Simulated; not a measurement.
Structure of amorphous Ge-Sb-Te (Ge₁₂Sb₁₂Te₃₀) (periodic cell): The frame is taken from the quench, at a set temperature of 300 K (mean kinetic temperature of the stretch 303 K), run with the CHGNet potential and a short-range wall. The volume is set by the preparation, not predicted. It is a model cell: composition and starting density were chosen by hand, and all elements were melted together. Levels lie close to the Fermi energy in this frame, and no moments were tried. The stretch lasted under a few ps.

```
CELL_PARAMETERS angstrom
     11.93792     0.00000     0.00000
      0.00000    11.93792     0.00000
      0.00000     0.00000    11.93792
ATOMIC_POSITIONS crystal
  Ge 0.36528 0.31928 0.73693
  Ge 0.19803 0.76357 0.72115
  Ge 0.02979 0.34940 0.48525
  Ge 0.93386 0.12356 0.99767
  Ge 0.80403 0.07189 0.81374
  Ge 0.72693 0.50913 0.74024
  Ge 0.66308 0.76745 0.74746
  Ge 0.63185 0.58132 0.38356
  Ge 0.21053 0.83599 0.32233
  Ge 0.12217 0.49451 0.88041
  Ge 0.71655 0.98276 0.21426
  Ge 0.42167 0.01764 0.18852
  Sb 0.55747 0.44927 0.16667
  Sb 0.12399 0.08719 0.64371
  Sb 0.06691 0.57194 0.25310
  Sb 0.35178 0.40056 0.30057
  Sb 0.26059 0.77154 0.03305
  Sb 0.23564 0.00390 0.93917
  Sb 0.68321 0.64700 0.09948
  Sb 0.51365 0.22054 0.41925
  Sb 0.72776 0.18589 0.55047
  Sb 0.83716 0.31794 0.01069
  Sb 0.89910 0.64109 0.55826
  Sb 0.61918 0.14077 0.95830
  Te 0.54662 0.69466 0.55219
  Te 0.24858 0.30904 0.51078
  Te 0.93023 0.05020 0.21069
  Te 0.71014 0.91699 0.96992
  Te 0.27142 0.90864 0.55605
  Te 0.33424 0.60956 0.83783
  Te 0.06308 0.79610 0.14550
  Te 0.60614 0.47540 0.91453
  Te 0.01209 0.95489 0.83074
  Te 0.88146 0.66575 0.80627
  Te 0.37166 0.19810 0.02712
  Te 0.02047 0.84158 0.48561
  Te 0.81791 0.30527 0.73913
  Te 0.52892 0.41165 0.58349
  Te 0.92126 0.55562 0.03032
  Te 0.26105 0.50175 0.07448
  Te 0.49526 0.12115 0.74410
  Te 0.94935 0.13552 0.46814
  Te 0.70978 0.24814 0.20181
  Te 0.71399 0.94686 0.61762
  Te 0.82934 0.46667 0.39177
  Te 0.23020 0.06355 0.27650
  Te 0.40219 0.90522 0.82561
  Te 0.29705 0.62122 0.38028
  Te 0.53409 0.97200 0.38771
  Te 0.15743 0.25723 0.80344
  Te 0.11037 0.56353 0.65032
  Te 0.77110 0.74769 0.30358
  Te 0.07673 0.32942 0.24014
  Te 0.48185 0.80048 0.13001
```

Computed with PBE-D3(BJ), scalar-relativistic without spin-orbit coupling, PAW (unnamed code default set, large-core Te) (plane waves to 420 eV). Sampling: one k-point at (1/4, 1/4, 1/4); Fermi-Dirac width 0.05 eV; no spin polarisation. One k-point is coarse where levels lie close to the Fermi energy, as here: forces can move by some tenths of an eV/Å on a denser mesh.

Question: What static pressure (without the ions' kinetic part) does the frame have on this sampling and cutoff?

Answer: 0.46 GPa

Question: Which atoms bear the largest forces, and how large is the r.m.s. force component?

Answer: Te26 (1.47 eV/Å along [0.53, -0.64, 0.55]), Te50 (1.42 eV/Å along [-0.55, 0.31, 0.78]), Te47 (1.35 eV/Å along [0.78, -0.08, -0.62]), Sb22 (1.32 eV/Å along [-0.38, 0.87, -0.32]), Te31 (1.31 eV/Å along [-0.90, 0.40, 0.19]), Te43 (1.16 eV/Å along [-0.36, 0.57, 0.73]), Te32 (1.15 eV/Å along [-0.80, -0.28, 0.54]), Sb18 (1.14 eV/Å along [-0.26, 0.60, 0.75]). The r.m.s. component is 0.45 eV/Å.
